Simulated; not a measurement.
# Lattice constant a of rock-salt oxides and chalcogenides of divalent metals: PBEsol against PBE

unnamed code (plane waves, PAW); cells keep the symmetry of their structure type. The program is a plane-wave DFT code; potentials: the later of its two PAW sets. Static lattice, each level relaxed to under 0.1 GPa.

Here x stands for PBE a and y for PBEsol less PBE.

```csv
solid,PBE a (Å),PBEsol less PBE (Å)
MgO,4.254,?
SrO,5.195,-0.073
CaSe,5.958,-0.090
PbSe,6.218,-0.115
TePb,6.569,-0.126
BaTe,7.065,-0.123
```

Fit y of the 5 rows that show it with a straight line. With u = x - 6.2, the rows have u = -1.0050, -0.2420, 0.0180, 0.3690, 0.8650. Means: u 0.0010000, y -0.1054. About the means, the sum of products is -0.059287 and the sum of squares of u is 1.9533; the slope is their ratio. Least squares gives y = -0.1054 - 0.03035·u. Residuals (row less fit): 0.0019, 0.0081, -0.0091, -0.0094, 0.0087; standard error 0.0102 (degrees of freedom: 3). The slope is -0.0303 with a standard error of 0.0073.

Estimate the missing y (x = 4.254); what did the run itself give?

u = -1.9460, so y = -0.1054 - 0.03035 × (-1.9460) = -0.0463 Å. The calculation gives -0.040 Å, 0.0063 Å above the prediction (7.3 % of the range of y in the table). The row lies outside the fitted rows, so this is an extrapolation. From the scatter of the fitted rows alone, a prediction at this place has a standard error of 0.0181 Å, so the miss is 0.3 times that.

The rows are a random draw from the solids of this series computed here; series whose standard error about the line passes 12 to 30 % of the range of y, or with no trend, aren't shown in this form.
